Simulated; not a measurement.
**A self-consistent single point of B2Pt3 (Cm, 5 atoms in the cell) with the unnamed code**

Computed with LDA (PW92), PAW files made with PBE (plane waves; the unnamed code).

Input as run:

Unnamed-code input:
```yaml
crystal:
  lattice:
    - [2.740180, -1.584740, 0.000000]
    - [2.740180, 1.584740, 0.000000]
    - [-0.032779, 0.000000, 7.367897]
  atoms:
    - { symbol: B, position: [0.000380, 0.000380, 0.667250] }
    - { symbol: B, position: [0.000350, 0.000350, 0.279670] }
    - { symbol: Pt, position: [0.332610, 0.332610, 0.138690] }
    - { symbol: Pt, position: [0.666820, 0.666820, 0.825670] }
    - { symbol: Pt, position: [0.668830, 0.668830, 0.463730] }
kpoints:
  mp_grid: { grid: [9, 9, 4] }
hamiltonian:
  xc: lda
  pseudopotentials: { paw: { folder: ./paw }, kind: paw }
scf:
  occupations: { method: fermi_dirac, width: 0.1 eV }
output:
  forces: true
  eigenvalues: true
  stress: true
```

The program printed (abridged):

```
WARN basis.ecutwfc = 420 eV, the default
WARN dft: RAYON_NUM_THREADS=1 ignored (pool sized by the plan → 1); use --threads N
Pseudopotentials: kind: paw
Pseudopotential: B, paw, valence charge 3
Pseudopotential: Pt, paw, valence charge 18
Crystal: 5 atoms, lattice volume = 63.990 Å³
Basis set: ecut = 420 eV, 1263 PW (Γ)
Bands: 36, of which v1, the nominal top of the filled ones, is band 30 counted from 1 (29 counted from 0)
Symmetry: 2 space group operations
Space group: Cm (ITA 8), of the structure as read, at distance tolerance 4.0e-5 Å
k-points: 95 of 324 (time reversal used)
PAW frozen core: B, regenerated for the run's functional, and the local potential with it
PAW frozen core: Pt, regenerated for the run's functional, and the local potential with it
Initial density: superposition of atomic densities (chi_scale 0.1, normalization cell, long waves kept (reshape's long-wave potential 0.07 eV rms))
Initial wavefunctions: pseudopotential atomic-orbital guess
Eigensolver: davidson
Functional: x = slater, c = lda
SCF iter   1: F=—  HF=-37042.553660 eV  |F-HF|=—  |Δ(HF+E_count)|=         —  Δρ=1.33e-1  dr2=1.69e1  ethr=3.10e-3  ⟨swp⟩=5.7  Hψ=12107  notcnv=0
all-band conjugate gradients solve this SCF's bands
preconditioner: auto → Kerker (q_TF=auto, 2.699 Å⁻¹)
SCF iter   2: F=—  HF=-37039.846468 eV  |F-HF|=—  |Δ(HF+E_count)|=    2.71e0  Δρ=6.84e-2  dr2=4.86e0  ethr=3.10e-3  ⟨swp⟩=2.0  Hψ=6131  notcnv=0  defer=11
SCF iter   3: F=—  HF=-37038.792487 eV  |F-HF|=—  |Δ(HF+E_count)|=    1.05e0  Δρ=8.62e-3  dr2=6.41e-2  ethr=3.10e-3  ⟨swp⟩=2.1  Hψ=5690  notcnv=0  defer=11
SCF iter   4: F=—  HF=-37038.776609 eV  |F-HF|=—  |Δ(HF+E_count)|=   1.59e-2  Δρ=1.28e-3  dr2=2.25e-3  ethr=1.07e-4  ⟨swp⟩=2.2  Hψ=5776  notcnv=0  defer=11
SCF iter   5: F=—  HF=-37038.776335 eV  |F-HF|=—  |Δ(HF+E_count)|=   2.74e-4  Δρ=4.00e-4  dr2=2.90e-4  ethr=3.75e-6  ⟨swp⟩=1.8  Hψ=4547  notcnv=0  defer=12
SCF iter   6: F=—  HF=-37038.776286 eV  |F-HF|=—  |Δ(HF+E_count)|=   4.88e-5  Δρ=1.20e-4  dr2=3.98e-5  ethr=4.83e-7  ⟨swp⟩=2.3  Hψ=4665  notcnv=0  defer=12
SCF iter   7: F=—  HF=-37038.776288 eV  |F-HF|=—  |Δ(HF+E_count)|=   1.54e-6  Δρ=3.57e-5  dr2=3.23e-6  ethr=6.64e-8  ⟨swp⟩=1.0  Hψ=3396  notcnv=0  defer=12
SCF iter   8: F=—  HF=-37038.776287 eV  |F-HF|=—  |Δ(HF+E_count)|=   4.95e-7  Δρ=1.03e-5  dr2=1.67e-7  ethr=5.38e-9  ⟨swp⟩=2.6  Hψ=4698  notcnv=0  defer=12
SCF iter   9: F=-37038.776287 eV  HF=-37038.776287 eV  |F-HF|=2.08e-9  |Δ(HF+E_count)|=   2.18e-8  Δρ=2.36e-6  dr2=4.39e-9  ethr=1.67e-10  ⟨swp⟩=5.5  Hψ=11229  notcnv=0
SCF 1 converged in 9 iterations: F = -37038.776287 eV  dr2 = 4.39e-9
SCF converged after 9 iterations
Free energy (F): -37038.776287 eV
Harris-Foulkes:  -37038.776287 eV  (|F-HF|=2.08e-9)
Internal energy: -37038.735356 eV  (E = F + TS)
E sigma→0 (E₀):  -37038.755821 eV
Entropy (-TS):   -0.040931 eV (-8.186 meV/atom)
Fermi energy:    18.383009 eV
--- Per-component energies (eV) ---
  E_band       = -603.479415
  E_kinetic    = 1883.034979
  E_local      = -5330.376492  (includes V_loc(G=0)·N_el)
  E_nonlocal   = 650.882298
  E_hartree    = 2029.959472
  E_xc         = -756.663599
  E_vxc        = -888.206758  (∫ρ·V_xc dr)
  E_paw        = -27765.121911  (= ΣΔE_a)
  E_vpaw       = -978.736520  (= ΣTr[D̂ρ^β])
  E_aug_tail   = 0.003204  (compensation charges beyond the density's cutoff)
  E_ewald      = -7751.936700
  E_core_change = 1.483393  (= ΣΔE_core)
  E_smearing   = -0.040931  (= −TS)
  E_closure    = 0.000000  (closes the sum)
  Σ components = -37038.776287   (vs F -37038.776287, Δ=0.00e0)
--- Forces (eV/Å), atoms counted from 1 ---
  atom   1  B     -0.00229765     0.00000000     0.31749678
  atom   2  B     -0.00605494     0.00000000    -0.17108729
  atom   3  Pt     0.01597632     0.00000000     0.41884197
  atom   4  Pt     0.01159599     0.00000000    -0.48635288
  atom   5  Pt    -0.01921950     0.00000000    -0.07887235
  max |Σ_I F_I| component: 2.62e-5 eV/Å
--- Stress (GPa, compression-positive) ---
      -12.396099       0.000000       0.100465
        0.000000     -12.410407       0.000000
        0.100465       0.000000     -16.198244
  P = ⅓ Tr σ = -13.6682 GPa (-136.682 kbar)
  The stress holds the Pulay correction. Without it, at fixed plane waves, as pw.x and ABINIT print it: P = -13.7528 GPa
--- Band table (eV; the first three rows and the last of 95) ---
  k-point 0: bands = ["-80.8690", "-80.5470", "-80.2410", "-35.0083", "-34.8700", "-34.8604", "-34.5988", "-34.5959", "-34.5938", "-34.3358", "-34.2198", "-34.2149", "6.3066", "8.7592", "10.1684", "12.7472", "12.8165", "12.8239", "13.6362", [...]
  k-point 1: bands = ["-80.8690", "-80.5470", "-80.2410", "-35.0100", "-34.8700", "-34.8604", "-34.5965", "-34.5938", "-34.5936", "-34.3389", "-34.2198", "-34.2149", "6.4241", "8.3431", "10.4894", "12.8114", "12.8212", "12.8576", "13.6094", [...]
  k-point 2: bands = ["-80.8690", "-80.5470", "-80.2410", "-35.0117", "-34.8700", "-34.8604", "-34.5963", "-34.5938", "-34.5888", "-34.3421", "-34.2198", "-34.2149", "6.5774", "7.9782", "10.7201", "12.8043", "12.8201", "12.9513", "13.5991", [...]
  k-point 94: bands = ["-80.8661", "-80.5440", "-80.2381", "-34.9959", "-34.9512", "-34.8881", "-34.6799", "-34.6222", "-34.5791", "-34.3361", "-34.2902", "-34.2460", "9.1984", "9.9261", "10.9185", "11.8376", "12.5686", "12.7200", "13.0016", [...]
```

The run converged in 9 iterations.

The starting cell comes from a database of computed structures (which also holds hypothetical and non-ambient phases and stackings), without a prior relaxation at this level. Spin-orbit coupling is off. Spin polarisation is off. With a pressure of about -14 GPa the cell is away from its equilibrium volume at this level. The unnamed code's pressure includes its estimate of the finite-basis (Pulay) stress.
